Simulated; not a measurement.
# Si on the 1x1 (110) surface of bcc Ta, one in a 2x2 cell, started at the site 'bridge Ta-Ta (span 2.9 Å)'

Calculation: PBE (plane waves to 420 eV, PAW).

Set-up: 17 atoms, 6.8 Å thick at the start under the adsorbate (thin: gaps and levels are the slab's own); mesh 5x5x1; 0.1 eV smearing; dipole correction on; 8 atoms held, the rest relaxed; start symmetry kept, larger cells not searched; no spin, no spin-orbit, no U, no dispersion correction. At the end it is bonded to 2 Ta. In PBE this state lies 0.72 eV over the lowest of the starts that converged ('bridge Ta-Ta (span 3.3 Å)').

* **adsorption energy against bulk silicon, per atom (not a free atom)**: 0.22 eV
* **work function of the top face**: 4.93 eV
* **change of the work function**: 0.16 eV
* **change of the step from the bottom to the top vacuum level, against the clean slab**: 0.20 eV
* **energy released by relaxation**: 0.58 eV
* **height of the binding atom over the mean of the host atoms within 0.3 Å of the top one**: 1.997 Å
* **nearest host atoms of the binding atom**: Ta at 2.52 Å, Ta at 2.52 Å, Ta at 3.36 Å
* **largest move of a host atom**: 0.10 Å
* **cost**: roughly 5 core-minutes

A negative adsorption energy means that the adsorbate is more stable on the surface than in its reference.
